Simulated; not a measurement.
A self-consistent single point of Be (P-3m1, 2 atoms in the cell) with the unnamed code.

Level of theory: PBE (plane waves, PAW; the unnamed code).

The change in words: lattice scaled by 0.98; basis.ecutwfc: 420 eV → 230 eV. Reference geometry:
```yaml
crystal:
  lattice:
    - [1.13928, -1.97328, 0.00000]
    - [1.13928, 1.97328, 0.00000]
    - [0.00000, 0.00000, 3.56210]
  atoms:
    - { symbol: Be, position: [0.33333, 0.66667, 0.26404] }
    - { symbol: Be, position: [0.66667, 0.33333, 0.75000] }
```

Reference input (self-consistent single point, DFT, PBE, plane waves, default PAW files): basis.ecutwfc = 420 eV; kpoints.mp_grid.grid = 16 16 9; hamiltonian.xc = pbe; hamiltonian.pseudopotentials = {kind: paw} (the program's default PAW files); scf.occupations.method = fermi_dirac; scf.occupations.width = 0.1 eV. This run's input differs from it in these lines:

Unnamed-code input:
```diff
@@ -3,5 +3,5 @@
   lattice:
-    - [1.13927500, -1.97328200, 0.00000000]
-    - [1.13927500, 1.97328200, 0.00000000]
-    - [0.00000000, 0.00000000, 3.56210000]
+    - [1.11649000, -1.93381600, 0.00000000]
+    - [1.11649000, 1.93381600, 0.00000000]
+    - [0.00000000, 0.00000000, 3.49085800]
   atoms:
@@ -10,3 +10,3 @@
 basis:
-  ecutwfc: 420.0
+  ecutwfc: 230.0
 kpoints:
```

Output, abridged:

```
SCF iter   1: F=—  HF=-185.420628 eV  |F-HF|=—  |Δ(HF+E_count)|=         —  Δρ=2.86e-3  dr2=4.70e-4  ethr=1.77e-3  ⟨swp⟩=5.1  Hψ=11738  notcnv=0
all-band conjugate gradients solve this SCF's bands
preconditioner: auto → none
SCF iter   2: F=—  HF=-185.421040 eV  |F-HF|=—  |Δ(HF+E_count)|=   4.13e-4  Δρ=1.65e-3  dr2=1.73e-4  ethr=1.18e-5  ⟨swp⟩=1.3  Hψ=3368  notcnv=0
SCF iter   3: F=—  HF=-185.421106 eV  |F-HF|=—  |Δ(HF+E_count)|=   6.62e-5  Δρ=7.26e-5  dr2=3.66e-7  ethr=4.32e-6  ⟨swp⟩=1.8  Hψ=1738  notcnv=0
SCF iter   4: F=—  HF=-185.421668 eV  |F-HF|=—  |Δ(HF+E_count)|=   5.62e-4  Δρ=3.05e-5  dr2=3.19e-7  ethr=9.16e-9  ⟨swp⟩=2.0  Hψ=1879  notcnv=0
iter 5 did not close the SCF: its close was put off for the readings that it lacked (scf_convergence_deferred on its scf_iter line)
SCF iter   5: F=-185.421668 eV  HF=-185.421668 eV  |F-HF|=2.19e-9  |Δ(HF+E_count)|=   1.13e-7  Δρ=8.30e-6  dr2=7.77e-9  ethr=7.97e-9  ⟨swp⟩=1.3  Hψ=1528  notcnv=0
SCF iter   6: F=-185.421668 eV  HF=-185.421668 eV  |F-HF|=7.56e-12  |Δ(HF+E_count)|=   1.44e-9  Δρ=9.46e-7  dr2=8.93e-11  ethr=1.94e-10  ⟨swp⟩=2.0  Hψ=3896  notcnv=0
SCF 1 converged in 6 iterations: F = -185.421668 eV  dr2 = 8.93e-11
Free energy (F): -185.421668 eV
Internal energy: -185.418661 eV  (E = F + TS)
E sigma→0 (E₀):  -185.420164 eV
Entropy (-TS):   -0.003007 eV (-1.504 meV/atom)
Fermi energy:    8.531484 eV
--- Forces (eV/Å), atoms counted from 1 ---
  atom   1  Be     0.00000000     0.00000000    -0.44220977
  atom   2  Be     0.00000000    -0.00000000     0.44220977
--- Stress (GPa, compression-positive) ---
        6.070572      -0.000000       0.000000
       -0.000000       6.070572      -0.000000
        0.000000      -0.000000       9.005976
  P = ⅓ Tr σ = 7.0490 GPa (70.490 kbar)
  The stress holds the Pulay correction. Without it, at fixed plane waves, as pw.x and ABINIT print it: P = 3.9809 GPa
```

The run converged in 6 iterations. Against the reference run the free energy rises by 50.7 meV/atom, the pressure goes from -1.22 to 7.05 GPa and the largest force goes from 0.392 to 0.442 eV/Å.

The starting cell has typed, rounded lattice constants, without a prior relaxation at this level. Its lattice was rescaled by up to half a per cent. One atom was moved a little off its site on purpose. For this run, on top of that: lattice scaled by 0.98. The unnamed code's pressure includes its estimate of the finite-basis (Pulay) stress. Without the estimate this run gives 3.98 GPa. The cutoff lies below the one recommended for these files.
